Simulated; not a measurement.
System: CsCl-type CuZn. Method: BLYP (plane waves, PAW).

From the output:

```
Crystal: 2 atoms, lattice volume = 29.429 Å³
Basis set: ecut = 520 eV, 751 PW (Γ), exchange–correlation on 48×48×48 points (8 copies of the dense FFT grid, shifted against one another)
Bands: 20, of which v1, the nominal top of the filled ones, is band 16 counted from 1 (15 counted from 0)
Symmetry: 48 space group operations
Space group: Pm-3m (ITA 221), of the structure as read, at distance tolerance 3.1e-5 Å
k-points: 220 of 5832
Functional: x = b88, c = lyp
SCF iter   1: F=—  HF=-9962.699915 eV  |F-HF|=—  |Δ(HF+E_count)|=         —  Δρ=1.29e-2  dr2=4.04e-2
SCF iter   2: F=—  HF=-9962.697281 eV  |F-HF|=—  |Δ(HF+E_count)|=   2.63e-3  Δρ=6.83e-3  dr2=1.33e-2
  ...
SCF iter   8: F=—  HF=-9962.696221 eV  |F-HF|=—  |Δ(HF+E_count)|=   1.64e-7  Δρ=4.38e-6  dr2=2.84e-9
SCF iter   9: F=-9962.696221 eV  HF=-9962.696221 eV  |F-HF|=3.27e-11  |Δ(HF+E_count)|=   1.67e-9  Δρ=4.43e-7  dr2=3.53e-11
SCF 1 converged in 9 iterations: F = -9962.696221 eV  dr2 = 3.53e-11
SCF converged after 9 iterations
Free energy (F): -9962.696221 eV
Internal energy: -9962.693163 eV  (E = F + TS)
E sigma→0 (E₀):  -9962.694692 eV
Fermi energy:    12.538962 eV
--- Forces (eV/Å), atoms counted from 1 ---
  atom   1  Zn     0.00000000    -0.00000000     0.00000000
  atom   2  Cu    -0.00000000     0.00000000    -0.00000000
--- Stress (GPa, compression-positive) ---
       -4.517581       0.000000       0.000000
        0.000000      -4.517581       0.000000
        0.000000       0.000000      -4.517581
  P = ⅓ Tr σ = -4.5176 GPa (-45.176 kbar)
```

### Question
Write an input file that could have produced this run (the log leaves some choices open).

### Answer
Several could match; the one computed here: 
Input:
```yaml
crystal:
  lattice:
    - [3.0874018021, 0.0, 0.0]
    - [0.0, 3.0874018021, 0.0]
    - [0.0, 0.0, 3.0874018021]
  atoms:
    - { symbol: Zn, position: [0.5, 0.5, 0.5] }
    - { symbol: Cu, position: [0.0, 0.0, 0.0] }
basis:
  ecutwfc: 520
  ecutrho_ratio: 4
  xc_grid: 2
kpoints:
  mp_grid: { grid: [18, 18, 18] }
hamiltonian:
  xc: blyp
  dispersion: none
  pseudopotentials: { kind: paw }
scf:
  occupations: { method: fermi_dirac, width: 0.05 }
  convergence: { dr2_threshold: 0.0000000002 }
output:
  forces: true
  stress: true
  eigenvalues: true
```

The cell is one volume of an energy–volume scan, off the minimum.

The PAW data were made under PBE.

Note: the negative pressure shows that this cell is stretched beyond BLYP's own equilibrium volume, so its size is not the level's prediction.

It cost around 7 core-seconds (rough) of CPU time.
